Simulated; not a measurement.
The structure below was relaxed with DFT with r2SCAN, PAW potentials and a 500 eV plane-wave cutoff, scalar-relativistic without spin-orbit coupling.

Space group Pmm2 (No. 25); a = 3.595 Å, b = 7.190 Å, c = 5.222 Å, α = β = γ = 90.00°

| atom | site | symmetry | x | y | z |
|---|---|---|---|---|---|
| Zr | 2g | m.. | 0.0000 | 0.2507 | 0.0000 |
| Hf | 1d | mm2 | 0.5000 | 0.5000 | 0.5010 |
| Zr | 1c | mm2 | 0.5000 | 0.0000 | 0.4992 |
| O | 1b | mm2 | 0.0000 | 0.5000 | 0.1979 |
| O | 1a | mm2 | 0.0000 | 0.0000 | 0.1968 |
| O | 1b | mm2 | 0.0000 | 0.5000 | 0.6947 |
| O | 1a | mm2 | 0.0000 | 0.0000 | 0.6972 |
| O | 2h | m.. | 0.5000 | 0.2511 | 0.3041 |
| O | 2h | m.. | 0.5000 | 0.2520 | 0.8026 |

**Question.** Write out a cell with all atoms.

**Answer.** 
```
HfZr3O8
1.0
    3.59546     0.00000     0.00000
    0.00000     7.18964     0.00000
    0.00000     0.00000     5.22169
Zr Hf O
3 1 8
Direct
  0.00000   0.25066   0.99999
  0.00000   0.74934   0.99999
  0.50000   0.00000   0.49915
  0.50000   0.50000   0.50096
  0.00000   0.50000   0.19787
  0.00000   0.00000   0.19685
  0.00000   0.50000   0.69465
  0.00000   0.00000   0.69720
  0.50000   0.25114   0.30407
  0.50000   0.74886   0.30407
  0.50000   0.25202   0.80261
  0.50000   0.74798   0.80261
```
This is the conventional cell.

These are small ordered cells, not random alloys; other orderings at the same x differ. No phonon test of stability was made. The cell was made from HfO2 by this change: x(Zr) = 0.75, 12 atoms, Pmm2.
